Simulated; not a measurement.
A run: ZnInGaO4 with a change (O → C); r2SCAN (plane waves to 500 eV, PAW, scalar-relativistic without spin-orbit coupling), earlier PAW set.

Input:

Input:
```yaml
crystal:
  lattice:
    - [1.5018248779, 0.8670789975, 10.790717131]
    - [-1.5018248779, 0.8670789975, 10.790717131]
    - [0, -1.7341579951, 10.790717131]
  atoms:
    - { symbol: In, position: [0.9966676372, 0.9966676372, 0.9966676372] }
    - { symbol: Ga, position: [0.2279945257, 0.2279945257, 0.2279945257] }
    - { symbol: Zn, position: [0.8077402661, 0.8077402661, 0.8077402661] }
    - { symbol: C, position: [0.0659375892, 0.0659375892, 0.0659375892] }
    - { symbol: C, position: [0.8662349631, 0.8662349631, 0.8662349631] }
    - { symbol: C, position: [0.2882213623, 0.2882213623, 0.2882213623] }
    - { symbol: C, position: [0.7472036563, 0.7472036563, 0.7472036563] }
basis: { ecutwfc: 500, ecutrho_ratio: 4, xc_grid: 3, fft_grid_basis: typed }
kpoints: { mp_grid: { grid: [17, 17, 17] } }
hamiltonian:
  xc: r2scan
  dispersion: none
  pseudopotentials: { paw: { folder: ./paw }, kind: paw }
scf: { occupations: { method: fermi_dirac, width: 0.05 }, convergence: { dr2_threshold: 0.0000000007 } }
output: { forces: true, stress: true }
checkpoint: { write: state.ck, write_every: 1000 }
```

Output (explanatory and most iteration lines left out):

```
Pseudopotential: In, paw, valence charge 13
Pseudopotential: Ga, paw, valence charge 13
Pseudopotential: Zn, paw, valence charge 12
Pseudopotential: C, paw, valence charge 4
Crystal: 7 atoms, lattice volume = 84.310 Å³
Basis set: ecut = 500 eV, 2199 PW (Γ), exchange–correlation on 240×240×240 points (27 copies of the dense FFT grid, shifted against one another)
Bands: 34, of which v1, the nominal top of the filled ones, is band 27 counted from 1 (26 counted from 0)
Symmetry: 6 space group operations
Space group: R3m (ITA 160), of the structure as read, at distance tolerance 4.4e-5 Å
k-points: 489 of 4913 (time reversal used)
Functional: x = r2scan, c = r2scan; τ floored in thin density (d = 2e-4 eV/Å³)
SCF iter   1: F=—  HF=-13730.283296 eV  |F-HF|=—  |Δ(HF+E_count)|=         —  Δρ=1.28e-1  dr2=8.45e1  dr2_τ=1.51e0  ethr=3.10e-3  ⟨swp⟩=6.4  Hψ=73387  notcnv=0  defer=20
SCF iter   2: F=—  HF=-13725.525829 eV  |F-HF|=—  |Δ(HF+E_count)|=    4.76e0  Δρ=5.12e-2  dr2=1.10e1  dr2_τ=6.53e-1  ethr=3.10e-3  ⟨swp⟩=3.2  Hψ=33619  notcnv=0  defer=844
SCF 1 converged in 20 iterations: F = -13724.948688 eV  dr2 = 1.99e-10
SCF converged after 20 iterations
Free energy (F): -13724.948688 eV
Internal energy: -13724.938890 eV  (E = F + TS)
E sigma→0 (E₀):  -13724.943789 eV
Entropy (-TS):   -0.009798 eV (-1.400 meV/atom)
Fermi energy:    10.230657 eV
--- Forces (eV/Å), atoms counted from 1 ---
  atom   1  In     0.00000000    -0.00000000     0.00197016
  atom   2  Ga     0.00000000     0.00000000    -0.00179778
  atom   3  Zn     0.00000000    -0.00000000     0.00266782
  atom   4  C      0.00000000     0.00000000    -0.00172908
  atom   5  C      0.00000000     0.00000000    -0.00136950
  atom   6  C      0.00000000    -0.00000000     0.00051093
  atom   7  C      0.00000000    -0.00000000    -0.00031086
--- Stress (GPa, compression-positive) ---
       -0.002104       0.000000       0.000000
        0.000000      -0.002104      -0.000000
        0.000000      -0.000000       0.001262
  P = ⅓ Tr σ = -0.0010 GPa (-0.010 kbar)
```

Whether these cells are dynamically stable was not tested. The final runs are not spin-polarised. The cell was made from ZnInGaO4 by this change: O → C; the result is a hypothetical phase, not in the database extracts checked. ZnInGaC4 changed shape or symmetry markedly on relaxing and may have left the parent's structure type.
